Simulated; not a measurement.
Relaxation of the atoms of the (110) slab of MgI2 (cut from a parent of space group no. 164; 12 atoms in the cell) at several settings

```
CELL_PARAMETERS angstrom
      7.28124     0.00000     0.00000
      0.00000     7.44663     0.00000
      0.00000     0.00000    22.29350
ATOMIC_POSITIONS crystal
  Mg 0.00000 0.25000 0.35885
  Mg 0.00000 0.75000 0.45295
  Mg 0.00000 0.25000 0.54705
  Mg 0.00000 0.75000 0.64115
  I  0.76592 0.58333 0.35885
  I  0.23408 0.91667 0.35885
  I  0.76592 0.08333 0.45295
  I  0.23408 0.41667 0.45295
  I  0.76592 0.58333 0.54705
  I  0.23408 0.91667 0.54705
  I  0.76592 0.08333 0.64115
  I  0.23408 0.41667 0.64115
```

Base: the program with PBE, PAW files. Its settings: basis.ecutwfc = 420 eV; kpoints.mp_grid.grid = 3 3 1; hamiltonian.xc = pbe; hamiltonian.pseudopotentials = {kind: paw} (the program's default PAW files); scf.occupations.method = gaussian; scf.occupations.width = 0.1 eV; efield.axis = 3; efield.dipole_correction = true.

Each line gives the change from the base single point and the result:

- relax: default → atoms: largest force (vector length) 0.005 eV/Å; relaxation steps 20; free energy against the base single point -150.3 meV/atom.
- atoms moved at random; relax: default → atoms; relax.f_tol: default → 0.005 eV/Å: largest force (vector length) 0.002 eV/Å; relaxation steps 23; free energy against the base single point -150.3 meV/atom.
- atoms moved at random; scf.convergence.dr2_threshold: default (1e-07 eV) → 0.001 eV; relax: default → atoms; relax.f_tol: default → 0.03 eV/Å: largest force (vector length) 0.020 eV/Å; relaxation steps 18; free energy against the base single point -150.2 meV/atom.

The starting cell comes from a database of computed structures (which also holds hypothetical and non-ambient phases and stackings), without a prior relaxation at this level. The slab is cut from that crystal, and its faces are unrelaxed. Its lattice was rescaled in the plane by a random factor within 2.5 % of one. Spin polarisation is off, though cut faces can carry moments; a gap of a slab can lie between surface states. In the base run, forces exceed 1 eV/Å. The thin slab does not keep its bulk-like structure: in the first relaxation its four planes of Mg merge into two, at heights of 0.348 and 0.652 of the cell, each between two planes of I. The energy gained is thus that of a reconstruction of the whole slab, not of a small relaxation of its faces.

Keys are those of the program.
